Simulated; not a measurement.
Starting geometry of a relaxation of a model of amorphous Hf18O38Ge, as a machine-learned potential (CHGNet) left it. It is a model cell: composition and starting density were chosen by hand, and all elements were melted together.

```
Hf18GeO38
1.0
    9.05081     0.00000     0.00000
    0.00000     9.05081     0.00000
    0.00000     0.00000     9.05081
Hf O Ge
18 38 1
Direct
  0.84600   0.71019   0.68657
  0.38740   0.27199   0.00106
  0.21721   0.89877   0.86969
  0.94787   0.82369   0.06783
  0.52246   0.78118   0.08490
  0.82771   0.47750   0.99177
  0.95766   0.05258   0.42820
  0.59999   0.25741   0.36293
  0.19103   0.54056   0.12584
  0.21649   0.32074   0.43410
  0.70062   0.24350   0.70705
  0.88966   0.47796   0.36227
  0.51532   0.93580   0.64740
  0.77398   0.11940   0.10677
  0.05111   0.22360   0.81610
  0.16340   0.68863   0.55161
  0.51045   0.55902   0.80761
  0.50318   0.62358   0.42246
  0.55494   0.19535   0.13226
  0.17210   0.30859   0.64858
  0.14767   0.52968   0.36293
  0.29886   0.92371   0.66271
  0.63147   0.04442   0.79711
  0.61623   0.59059   0.00874
  0.61842   0.72654   0.64435
  0.46685   0.86253   0.41755
  0.14977   0.83265   0.38286
  0.25882   0.32959   0.17527
  0.85718   0.70242   0.90778
  0.43566   0.40407   0.40871
  0.43646   0.79038   0.88228
  0.08503   0.75503   0.74244
  0.00017   0.28033   0.38300
  0.90897   0.16394   0.64886
  0.25384   0.13255   0.89565
  0.35961   0.94485   0.13685
  0.78247   0.35492   0.18765
  0.82361   0.24663   0.91871
  0.34156   0.49489   0.95630
  0.22351   0.10001   0.39374
  0.95047   0.59848   0.16254
  0.01248   0.99184   0.91537
  0.96332   0.00628   0.20000
  0.36082   0.60489   0.61593
  0.75570   0.09863   0.33743
  0.71152   0.90171   0.09015
  0.15747   0.75241   0.03610
  0.96105   0.57554   0.55823
  0.73036   0.36616   0.49837
  0.74023   0.48505   0.77070
  0.51108   0.33251   0.81374
  0.04631   0.41548   0.94932
  0.88822   0.87812   0.54427
  0.55034   0.13884   0.54609
  0.39505   0.65004   0.22453
  0.70222   0.61371   0.35150
  0.30503   0.93780   0.32361
```

These are PBE, scalar-relativistic without spin-orbit coupling (plane waves to 420 eV, PAW) values and carry that method's errors. Sampling: the zone centre alone; Fermi-Dirac width 0.02 eV; no spin polarisation. The cell may change its volume and shape.

Cut-offs for bonds: Hf-Hf 3.34 Å, Hf-O 2.60 Å, Hf-Ge 2.99 Å, O-O 1.58 Å, O-Ge 2.23 Å, Ge-Ge 2.81 Å. Two cations that share two anions don't count as bonded, nor two that share one unless they lie closer than Hf-Hf 3.25 Å, Hf-Ge 2.91 Å, Ge-Ge 2.57 Å.

Q: What does the relaxation do?

A: The energy falls by 26 meV/atom in 30 steps, and the largest force component goes from 0.38 to 0.009 eV/Å. The calculation finished and met its thresholds. The volume changes by -0.1 %, to 740.5 Å³ (the energy change holds a step of up to some meV/atom where a fresh plane-wave basis is taken at the new cell). Stress components of up to 0.0 GPa stay. Mean coordination at one set of cut-offs (metal atoms count anions alone where O, N, F or Cl are present): Hf 6.06 to 6.17, O 2.97 to 3.03, Ge 4.00 to 4.00.

Q: Which 12 atoms move most, and how (Å, apart from the cell's own change and a common shift)?

A: 
| atom | dx | dy | dz |
|---|---|---|---|
| O40 | 1.02 | 0.25 | -0.11 |
| Hf7 | -0.77 | 0.30 | -0.01 |
| O45 | -0.61 | -0.29 | -0.25 |
| O49 | 0.10 | -0.57 | -0.25 |
| Hf8 | -0.50 | -0.34 | 0.01 |
| O23 | -0.04 | 0.09 | 0.49 |
| O56 | 0.09 | -0.08 | 0.44 |
| Hf14 | -0.37 | -0.04 | -0.26 |
| O43 | -0.33 | 0.24 | 0.00 |
| O21 | 0.35 | 0.07 | 0.00 |
| O30 | 0.14 | -0.04 | 0.32 |
| O54 | 0.13 | -0.22 | 0.24 |
